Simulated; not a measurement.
Start of a relaxation of InTe on Sb2Te3 (facing Te atop Te, which symmetry holds and which is mostly a maximum against sliding; InTe a predicted or substrate-bound sheet, here free; layers strained to one cell):

```xyz
9
Lattice="4.2414 0.0000 0.0000 -2.1207 3.6732 0.0000 0.0000 0.0000 34.0800" Properties=species:S:1:pos:R:3 pbc="T T T"
Te     0.0000     2.4488     9.0000
Sb     2.1207     1.2244    10.7000
Te     0.0000     0.0000    12.7000
Sb     0.0000     2.4488    14.7000
Te     2.1207     1.2244    16.4000
Te     2.1207     1.2244    19.5000
In     0.0000     0.0000    20.8800
In     0.0000     0.0000    23.7000
Te     2.1207     1.2244    25.0800
```

These are PBE+D3(BJ) (plane waves to 420 eV, PAW) values and carry that method's errors. Scalar-relativistic, without spin–orbit coupling. Its k-point mesh 9×9×1, Fermi–Dirac width 0.01 eV. A dipole correction is on.

Held fixed: the whole cell; free forces relaxed under 0.012 eV/Å.

Q: What does it relax into, and how much energy is released?

A: The energy falls by 0.344 eV, and the end has space group P3m1, which the start had and the run cannot lower; the largest move of an atom within the cell is 0.501 Å (Te9).

```xyz
9
Lattice="4.2414 0.0000 0.0000 -2.1207 3.6732 0.0000 0.0000 0.0000 34.0800" Properties=species:S:1:pos:R:3 pbc="T T T"
Te     0.0000     2.4488     8.6388
Sb     2.1207     1.2244    10.3556
Te     0.0000     0.0000    12.3368
Sb     0.0000     2.4488    14.3148
Te     2.1207     1.2244    16.0368
Te     2.1207     1.2244    19.9063
In     0.0000     0.0000    21.3528
In     0.0000     0.0000    24.1370
Te     2.1207     1.2244    25.5811
```
